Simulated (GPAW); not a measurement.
**GPAW run on YRhO3 (Pnma, 20 atoms in the cell): self-consistent single point**

Level of theory: LDA (Perdew-Wang 92), GPAW PAW datasets LDA (gpaw-data 1.0.1) (plane waves; GPAW).

Input as run:

```python
from ase import Atoms
from ase.dft.kpoints import monkhorst_pack
from ase.units import GPa
from gpaw import GPAW, PW

atoms = Atoms(['Y', 'Y', 'Y', 'Y', 'Rh', 'Rh', 'Rh', 'Rh', 'O', 'O', 'O', 'O', 'O', 'O', 'O', 'O', 'O', 'O', 'O', 'O'],
              cell=[[5.642394, 0.000000, 0.000000],
                    [0.000000, 7.427335, 0.000000],
                    [0.000000, 0.000000, 5.121199]],
              positions=[[2.348816, 1.856834, 0.151844],
                         [3.293578, 5.570501, 4.969355],
                         [0.472381, 5.570501, 2.712443],
                         [5.170013, 1.856834, 2.408756],
                         [0.000000, 0.000000, 0.000000],
                         [2.821197, 0.000000, 2.560599],
                         [2.821197, 3.713668, 2.560599],
                         [0.000000, 3.713668, 0.000000],
                         [1.074143, 0.455444, 1.656247],
                         [4.568251, 6.971891, 3.464952],
                         [1.747054, 6.971891, 4.216846],
                         [3.895340, 0.455444, 0.904353],
                         [3.895340, 3.258223, 0.904353],
                         [1.747054, 4.169112, 4.216846],
                         [4.568251, 4.169112, 3.464952],
                         [1.074143, 3.258223, 1.656247],
                         [3.111555, 1.856834, 3.237776],
                         [2.530839, 5.570501, 1.883423],
                         [5.352036, 5.570501, 0.677176],
                         [0.290358, 1.856834, 4.444023]],
              pbc=True)

calc = GPAW(mode=PW(950),
            xc='LDA',
            kpts=monkhorst_pack((3, 2, 3)) + [0.5 / 3, 0, 0.5 / 3],
            occupations={'name': 'fixed-uniform'},
            nbands=-4,
            convergence={'density': 1e-05, 'bands': -2},
            symmetry={'symmorphic': False, 'tolerance': 0.0005},
            maxiter=150,
            txt='-')

atoms.calc = calc

energy = atoms.get_potential_energy()
print('Energy (eV):', round(energy, 6))
forces = atoms.get_forces()
print('Forces (eV/Ang):')
print(forces.round(5))
stress = atoms.get_stress()
print('Stress (GPa, Voigt):', (stress / GPa).round(4))
```

The program printed (abridged):

```
Input parameters:
  convergence: {bands: -2,
                density: 1e-05}
  kpts: [[-0.16666667 -0.25       -0.16666667],
         [-0.16666667 -0.25        0.16666667],
         [-0.16666667 -0.25        0.5       ],
         ...,
         [ 0.5         0.25       -0.16666667],
         [ 0.5         0.25        0.16666667],
         [ 0.5         0.25        0.5       ]]
  maxiter: 150
  mode: {ecut: 950.0,
         name: pw}
  nbands: -4
  occupations: {name: fixed-uniform}
  symmetry: {symmorphic: False,
             tolerance: 0.0005}

species:
  Y:
    name: Yttrium
    Z: 39.0
    valence: 11
    core: 28
    charge: 0.0
    file: Y.LDA.gz

    # Using partial waves for Y as LCAO basis

  Rh:
    name: Rhodium
    Z: 45.0
    valence: 15
    core: 30
    charge: 0.0
    file: Rh.LDA.gz

    # Using partial waves for Rh as LCAO basis

  O:
    name: Oxygen
    Z: 8.0
    valence: 6
    core: 2
    charge: 0.0
    file: O.LDA.gz

    # Using partial waves for O as LCAO basis

Reference energy: -912322.963447  # eV

Spin-paired calculation

Convergence criteria:
 Maximum [total energy] change in last 3 cyles: 0.0005 eV / valence electron
 Maximum integral of absolute [dens]ity change: 1e-05 electrons / valence electron
 Maximum integral of absolute [eigenst]ate change: 4e-08 eV^2 / valence electron
 Maximum number of scf [iter]ations: 150

Symmetries present (total): 8
Symmetries with fractional translations: 6
18 k-points: 3 x 2 x 3 Monkhorst-Pack grid + [1/6,0.000000,1/6]
4 k-points in the irreducible part of the Brillouin zone
       k-points in crystal coordinates                weights
   0:     0.16666667    0.25000000    0.16666667          8/18
   1:     0.16666667    0.25000000    0.50000000          4/18
   2:     0.50000000    0.25000000    0.16666667          4/18
   3:     0.50000000    0.25000000    0.50000000          2/18

Wave functions: Plane wave expansion
  Cutoff energy: 950.000 eV
   [... lines left out ...]
   9 O      4.568251    6.971891    3.464952    ( 0.0000,  0.0000,  0.0000)
  10 O      1.747054    6.971891    4.216846    ( 0.0000,  0.0000,  0.0000)
  11 O      3.895340    0.455444    0.904353    ( 0.0000,  0.0000,  0.0000)
  12 O      3.895340    3.258223    0.904353    ( 0.0000,  0.0000,  0.0000)
  13 O      1.747054    4.169112    4.216846    ( 0.0000,  0.0000,  0.0000)
  14 O      4.568251    4.169112    3.464952    ( 0.0000,  0.0000,  0.0000)
  15 O      1.074143    3.258223    1.656247    ( 0.0000,  0.0000,  0.0000)
  16 O      3.111555    1.856834    3.237776    ( 0.0000,  0.0000,  0.0000)
  17 O      2.530839    5.570501    1.883423    ( 0.0000,  0.0000,  0.0000)
  18 O      5.352036    5.570501    0.677176    ( 0.0000,  0.0000,  0.0000)
  19 O      0.290358    1.856834    4.444023    ( 0.0000,  0.0000,  0.0000)

Unit cell:
           periodic     x           y           z      points  spacing
  1. axis:    yes    5.642394    0.000000    0.000000    42     0.1343
  2. axis:    yes    0.000000    7.427335    0.000000    54     0.1375
  3. axis:    yes    0.000000    0.000000    5.121199    40     0.1280

  Lengths:   5.642394   7.427335   5.121199
  Angles:   90.000000  90.000000  90.000000

Effective grid spacing dv^(1/3) = 0.1332
     iter     time        total  log10-change:
                         energy   eigst   dens
iter:   1 --:--:--  -197.122711   +0.43
iter:   2 --:--:--  -189.749589   -0.84  -1.07
iter:   3 --:--:--  -173.519684   +0.21  -1.13
iter:   4 --:--:--  -174.286912   -0.69  -1.44
iter:   5 --:--:--  -179.355295   -0.54  -1.49
iter:   6 --:--:--  -173.523554   -0.37  -1.49
iter:   7 --:--:--  -174.068424   -0.88  -2.30
iter:   8 --:--:--  -173.711175   -1.86  -2.07
iter:   9 --:--:--  -173.770039   -2.36  -2.41
iter:  10 --:--:--  -173.635411   -2.07  -2.36
iter:  11 --:--:--  -173.678812   -2.08  -2.80
iter:  12 --:--:--  -173.637264c  -2.73  -2.66
iter:  13 --:--:--  -173.637222c  -3.74  -3.27
iter:  14 --:--:--  -173.639869c  -3.32  -3.31
iter:  15 --:--:--  -173.636101c  -3.97  -3.20
iter:  16 --:--:--  -173.635927c  -4.36  -3.55
iter:  17 --:--:--  -173.635864c  -4.64  -3.62
iter:  18 --:--:--  -173.636001c  -4.30  -3.85
iter:  19 --:--:--  -173.635887c  -4.68  -3.68
iter:  20 --:--:--  -173.635964c  -4.69  -3.93
iter:  21 --:--:--  -173.635834c  -4.74  -3.85
   [... lines left out ...]
iter:  24 --:--:--  -173.635820c  -5.45  -4.26
iter:  25 --:--:--  -173.635828c  -5.46  -4.56
iter:  26 --:--:--  -173.635815c  -5.67  -4.35
iter:  27 --:--:--  -173.635815c  -5.93  -5.05c
iter:  28 --:--:--  -173.635815c  -5.96  -5.08c
iter:  29 --:--:--  -173.635815c  -5.93  -5.08c
iter:  30 --:--:--  -173.635816c  -6.09  -5.14c
iter:  31 --:--:--  -173.635815c  -6.34  -5.10c
iter:  32 --:--:--  -173.635815c  -6.37  -5.53c
iter:  33 --:--:--  -173.635815c  -6.40  -5.78c
iter:  34 --:--:--  -173.635815c  -6.51  -5.90c
iter:  35 --:--:--  -173.635815c  -6.59  -6.08c
iter:  36 --:--:--  -173.635815c  -6.68  -6.17c
iter:  37 --:--:--  -173.635815c  -6.84  -6.03c
iter:  38 --:--:--  -173.635815c  -6.85  -6.43c
iter:  39 --:--:--  -173.635815c  -6.95  -6.60c
iter:  40 --:--:--  -173.635815c  -6.97  -6.68c
iter:  41 --:--:--  -173.635815c  -7.12  -6.72c
iter:  42 --:--:--  -173.635815c  -7.20  -6.78c
iter:  43 --:--:--  -173.635815c  -7.35  -6.81c
iter:  44 --:--:--  -173.635815c  -7.39  -7.27c
iter:  45 --:--:--  -173.635815c  -7.48c -7.52c
Converged after 45 iterations.

Dipole moment: (-0.000000, 0.000006, -0.000006) |e|*Ang

Energy contributions relative to reference atoms: (reference = -912322.963447)

Kinetic:       +175.614163
Potential:     -177.640582
External:        +0.000000
XC:            -171.056558
Entropy (-ST):   +0.000000
Local:           -0.552837
SIC:             +0.000000
--------------------------
Free energy:   -173.635815
Extrapolated:  -173.635815

Showing only first 2 kpts
 Kpt  Band  Eigenvalues  Occupancy
  0    86      9.05594    2.00000
  0    87      9.14001    2.00000
  0    88     10.31909    0.00000
  0    89     10.34140    0.00000

  1    86      9.04456    2.00000
  1    87      9.04457    2.00000
  1    88     10.62159    0.00000
  1    89     10.62160    0.00000

Fermi level: 9.74300

Gap: 1.152 eV
Transition (v -> c):
  (s=0, k=3, n=87, [0.50, 0.25, 0.50]) -> (s=0, k=0, n=88, [0.17, 0.25, 0.17])
Direct/indirect transitions are different
Direct gap: 1.179 eV
Transition at: (s=0, k=0, n=87, [0.17, 0.25, 0.17])
Energy (eV): -173.635815

Forces in eV/Ang:
  0 Y    -0.05471    0.00000    0.12074
  1 Y     0.05471    0.00000   -0.12074
  2 Y     0.05471   -0.00000    0.12074
  3 Y    -0.05471    0.00000   -0.12074
  4 Rh    0.00000   -0.00000    0.00000
  5 Rh   -0.00000    0.00000    0.00000
  6 Rh    0.00000    0.00000    0.00000
  7 Rh    0.00000    0.00000    0.00000
  8 O     0.02786   -0.00752    0.10938
  9 O    -0.02786    0.00752   -0.10938
 10 O    -0.02786    0.00752    0.10938
 11 O     0.02786   -0.00752   -0.10938
 12 O     0.02786    0.00752   -0.10938
 13 O    -0.02786   -0.00752    0.10938
 14 O    -0.02786   -0.00752   -0.10938
 15 O     0.02786    0.00752    0.10938
 16 O     0.01258   -0.00000    0.18282
 17 O    -0.01258    0.00000   -0.18282
 18 O    -0.01258   -0.00000    0.18282
 19 O     0.01258    0.00000   -0.18282

Stress tensor:
    -0.029509     0.000000     0.000000
     0.000000    -0.019354     0.000000
     0.000000     0.000000    -0.021393
Stress (GPa, Voigt): [-4.7279 -3.1009 -3.4275  0.      0.      0.    ]
```

The run converged in 45 iterations, but its 3 × 2 × 3 k-mesh is coarse. On a 3 × 3 × 4 mesh the same cell gives a gap of 1.095 eV and a largest force of 0.142 eV/Å, and the small x components of the forces on the last four O atoms change sign.

GPAW's log prints stress with tension positive, so the negative values here mean a compressed cell.

The starting cell comes from a database of computed structures (which also holds hypothetical and non-ambient phases and stackings), without a prior relaxation at this level. Its lattice was rescaled by a random factor within 2.5 % of one.

Cost on one core of a shared machine: roughly 6 min.
